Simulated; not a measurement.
NaCl, point defects

Consider a 16-atom supercell of NaCl in the rock salt structure (space group Fm-3m, No. 225; a = 5.6955 Å) at its relaxed geometry.

One neutral defect a cell, atoms relaxed at fixed cell.

All numbers come from Kohn–Sham DFT with the PBE functional, run with PAW and 420 eV plane waves, scalar-relativistic without spin-orbit coupling.

```csv
variant,largest displacement of a host atom from its site in the perfect cell,pressure
perfect supercell,–,0.0 GPa
Cl on a Na site (antisite),0.31 Å,1.0 GPa
"Li on a Na site, symmetric start",0.08 Å,-0.7 GPa
Cl interstitial (started 2.23 Å from the nearest host atom),0.62 Å,(withheld)
Na on a Cl site (antisite),0.62 Å,1.7 GPa
Eu on a Na site,0.04 Å,(withheld)
```

Problem. Complete the table.

Solution. 
- Cl interstitial (started 2.23 Å from the nearest host atom), pressure: 3.4 GPa
- Eu on a Na site, pressure: 2.0 GPa

NaCl itself is non-magnetic; other spin states of the open-shell defects were not ruled out. The state of the 4f shell was not checked for lower solutions. The cell is small, so the values are those of an ordered compound at a high defect concentration; dilute-limit values will differ. The mesh was chosen for an insulator and is coarse for the gapless case. Defects with a symmetric start kept the site's symmetry and may sit on a saddle; the others started slightly shaken. Starting moments died away, wholly or in part, for Li on a Na site, as expected of a closed-shell substitution, and for Na on a Cl site (antisite), where another magnetic solution may exist. No Hubbard U is applied, and correlation can decide whether such a compound is a metal.
